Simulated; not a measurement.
The parent structure is ZnS in the zinc blende structure (space group F-43m, No. 216; a = 5.443 Å). Axes: x, y, z lie along the cube axes.

The values are results of PBE, no SOC, earlier PAW set, not measurements.

It is then changed as follows: the cell is stretched by 2.46 % along y with no lateral relaxation; the atoms relax in the strained cell.

### Question
Predict the stress tensor and what it implies for the stiffness.

### Answer
Stress of the strained cell less that of the base (GPa, compression positive):
```
  -1.26    0.00    0.00
   0.00   -2.32    0.00
   0.00    0.00   -1.26
```

Then −Δσ_ii/ε with ε = 0.0246 gives secant stiffness values (nonlinear terms included at this strain): C22 ≈ 94 GPa, C12 ≈ 51 GPa and C23 ≈ 51 GPa.

No phonon test of stability was made.
